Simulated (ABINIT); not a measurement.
Worked example: self-consistent single point of MgO (Fm-3m, 2 atoms in the cell) in ABINIT

Method of the run: PBE, norm-conserving pseudopotentials (PseudoDojo nc-sr-05 PBE standard) (plane waves; ABINIT).

Input:

```
# MgO, PseudoDojo nc-sr-05 PBE standard
pp_dirpath "./"
pseudos "Mg.upf, O.upf"
acell 5.6086859543 5.6086859543 5.6086859543
rprim
         0.0000000000    0.7071067812    0.7071067812
         0.7071067812    0.0000000000    0.7071067812
         0.7071067812    0.7071067812    0.0000000000
natom 2
ntypat 2
znucl 12 8
typat 1 2
xred
         0.0000000000    0.0000000000    0.0000000000
         0.5000000000    0.5000000000    0.5000000000
ecut 84 Ry
occopt 3
tsmear 0.02 eV
nband 13
kptopt 1
ngkpt 8 8 8
nshiftk 1
shiftk 0 0 0
nstep 100
tolvrs 1.0e-10
prtwf 0
prtden 0
enunit 2
```

Output, abridged:

```
 Symmetries : space group Fm -3 m (#225); Bravais cF (face-center cubic)

 -outvars: echo values of preprocessed input variables --------
            acell      5.6086859543E+00  5.6086859543E+00  5.6086859543E+00 Bohr
             ecut      4.20000000E+01 Hartree
           enunit           2
              ixc     -101130
         kptrlatt        8    0    0      0    8    0      0    0    8
          kptrlen      4.48694876E+01
            natom           2
            nband          13
            ngfft          36      36      36
             nkpt          29
            nstep         100
             nsym          48
           ntypat           2
           occopt           3
            rprim      0.0000000000E+00  7.0710678120E-01  7.0710678120E-01
                       7.0710678120E-01  0.0000000000E+00  7.0710678120E-01
                       7.0710678120E-01  7.0710678120E-01  0.0000000000E+00
          spgroup         225
           tolvrs      1.00000000E-10
           tsmear      7.34986508E-04 Hartree
            typat      1  2
             xred      0.0000000000E+00  0.0000000000E+00  0.0000000000E+00
                       5.0000000000E-01  5.0000000000E-01  5.0000000000E-01
            znucl       12.00000    8.00000

== DATASET  1 ==================================================================

 Real(R)+Recip(G) space primitive vectors, cartesian coordinates (Bohr,Bohr^-1):
 R(1)=  0.0000000  3.9659399  3.9659399  G(1)= -0.1260735  0.1260735  0.1260735
 R(2)=  3.9659399  0.0000000  3.9659399  G(2)=  0.1260735 -0.1260735  0.1260735
 R(3)=  3.9659399  3.9659399  0.0000000  G(3)=  0.1260735  0.1260735 -0.1260735
 Unit cell volume ucvol=  1.2475799E+02 bohr^3
 Angles (23,13,12)=  6.00000000E+01  6.00000000E+01  6.00000000E+01 degrees

 getcut: wavevector=  0.0000  0.0000  0.0000  ngfft=  36  36  36
         ecut(hartree)=     42.000   => boxcut(ratio)=   2.20015

12 -101130 1 -1 1510                          pspcod,pspxc,lmax,lloc,mmax
     nproj     2     2     0

12 -101130 2 -1 936                           pspcod,pspxc,lmax,lloc,mmax
     nproj     2     2     1

   2.46782587E+02                                ecore*ucvol(ha*bohr**3)

_setup2: Arith. and geom. avg. npw (full set) are    1621.791    1621.775

--- !BeginCycle
solver: {iscf: 7, nstep: 100, nline: 4, wfoptalg: 0, }
tolerances: {tolvrs: 1.00E-10, }
...

     iter   Etot(hartree)      deltaE(h)  residm     vres2
 ETOT  1  -75.931879235955    -7.593E+01 1.792E-01 5.436E+02
 ETOT  2  -75.943127929786    -1.125E-02 3.397E-02 5.096E+02
 ETOT  3  -76.050125809038    -1.070E-01 3.834E-03 4.393E+00
 ETOT  4  -76.050888288245    -7.625E-04 2.556E-03 8.151E-03
 ETOT  5  -76.050888602694    -3.144E-07 5.849E-04 2.414E-04
 ETOT  6  -76.050888646119    -4.342E-08 3.014E-04 9.408E-06
 ETOT  7  -76.050888647015    -8.966E-10 2.180E-04 1.345E-07
 ETOT  8  -76.050888647033    -1.754E-11 1.210E-04 1.140E-08
 ETOT  9  -76.050888647037    -4.633E-12 8.180E-05 2.831E-10
 ETOT 10  -76.050888647034     3.368E-12 4.627E-05 9.792E-13

 At SCF step   10       vres2   =  9.79E-13 < tolvrs=  1.00E-10 =>converged.

 Cartesian components of stress tensor (hartree/bohr^3)
  sigma(1 1)= -2.13937759E-04  sigma(3 2)=  0.00000000E+00
  sigma(2 2)= -2.13937759E-04  sigma(3 1)=  0.00000000E+00
  sigma(3 3)= -2.13937759E-04  sigma(2 1)=  0.00000000E+00

 ----iterations are completed or convergence reached----

 reduced coordinates (array xred) for    2 atoms
       0.000000000000      0.000000000000      0.000000000000
       0.500000000000      0.500000000000      0.500000000000
 cartesian forces (eV/Angstrom) at end:
    1     -0.00000000000000    -0.00000000000000    -0.00000000000000
    2     -0.00000000000000    -0.00000000000000    -0.00000000000000
 frms,max,avg= 0.0000000E+00 0.0000000E+00   0.000E+00  0.000E+00  0.000E+00 e/A
 length scales=  5.608685954300  5.608685954300  5.608685954300 bohr
              =  2.967988777154  2.967988777154  2.967988777154 angstroms
 Fermi (or HOMO) energy (hartree) =   0.24536   Average Vxc (hartree)=  -0.42098
 Eigenvalues (hartree) for nkpt=  29  k points:
 kpt#   1, nband= 13, wtk=  0.00195, kpt=  0.0000  0.0000  0.0000 (reduced coord)
  -2.48059   -1.25880   -1.25880   -1.25880   -0.45648    0.17710    0.17710    0.17710
   0.35611    0.76587    0.76587    0.76587    0.90539
      occupation numbers for kpt#   1
   2.00000    2.00000    2.00000    2.00000    2.00000    2.00000    2.00000    2.00000
   0.00000    0.00000    0.00000    0.00000    0.00000
 prteigrs : prtvol=0 or 1, do not print more k-points.

 Fermi (or HOMO) energy (eV) =   6.67666   Average Vxc (eV)= -11.45540
 Eigenvalues (   eV  ) for nkpt=  29  k points:
 kpt#   1, nband= 13, wtk=  0.00195, kpt=  0.0000  0.0000  0.0000 (reduced coord)
 -67.50018  -34.25380  -34.25380  -34.25380  -12.42138    4.81912    4.81912    4.81912
   9.69015   20.84025   20.84025   20.84025   24.63689
 prteigrs : prtvol=0 or 1, do not print more k-points.

--- !EnergyTerms
comment             : Components of total free energy in Hartree
kinetic             :  4.53446353823203E+01
hartree             :  2.06748908894335E+01
xc                  : -1.22535074254713E+01
Ewald energy        : -4.75492072890729E+01
psp_core            :  1.97809042626643E+00
local_psp           : -6.35303864979765E+01
non_local_psp       : -2.07154041325335E+01
internal            : -7.60508886470340E+01
'-kT*entropy'       :  5.01757169413106E-16
total_energy        : -7.60508886470340E+01
total_energy_eV     : -2.06944992386856E+03
band_energy         : -1.27138339435559E+01
...

-Cartesian components of stress tensor (GPa)         [Pressure=  6.2943E+00 GPa]
- sigma(1 1)= -6.29426513E+00  sigma(3 2)=  0.00000000E+00
- sigma(2 2)= -6.29426513E+00  sigma(3 1)=  0.00000000E+00
- sigma(3 3)= -6.29426513E+00  sigma(2 1)=  0.00000000E+00

 Calculation completed.
```

The run converged in 10 iterations.

The starting cell has typed, rounded lattice constants, without a prior relaxation at this level. Its lattice was rescaled by up to half a per cent. With a pressure of about 6 GPa the cell is away from its equilibrium volume at this level.
